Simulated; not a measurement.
Effect of uniaxial strain ε_zz = −2.50 % on HgSe

Base system: HgSe in the zinc blende structure (space group F-43m, No. 216; a = 6.2600 Å). Axes: x, y, z lie along the cube axes.

One thing is altered: the cell is compressed by 2.50 % along z with no lateral relaxation; the atoms relax in the strained cell.

Computed with DFT with PBE, PAW potentials and a 420 eV plane-wave cutoff, without spin-orbit coupling. k-mesh 13×13×13 (Γ-centred); smearing 0.05 eV (Fermi–Dirac).

| quantity | base | changed | shift |
|---|---|---|---|
| volume per atom | 30.66 Å³ | 29.90 Å³ | -0.767 Å³ |
| space group | F-43m (No. 216) | I-4m2 (No. 119) | – |
| shortest interatomic distance | 2.711 Å | 2.688 Å | -0.0224 Å |
| energy relative to the base (free energy F) | 0 meV/atom | +3.2 meV/atom | +3.2 meV/atom |
| band gap | zero | zero | – |
| valley order (the lowest conduction-band minima on the path, energy above the VBM, named in the base's zone) | – | Γ 0.04 eV; L along [1-11] 1.10 eV | – |
| stress (xx, yy, zz, yz, xz, xy; compression positive) (rough) | – | (1.0, 1.0, 1.4, 0.0, 0.0, 0.0) GPa | – |

Without a gap, meshes like the base's 13×13×13 leave anisotropic stresses uncertain by several tenths of a GPa, and small strain energies with them. Spin-orbit coupling, missing from the scalar runs, can matter with Hg. No phonon test of stability was made. The final runs are not spin-polarised. Gaps under 0.05 eV, about the width of the smearing, are given as zero. The zero or small gap of HgSe can change with the level of theory.
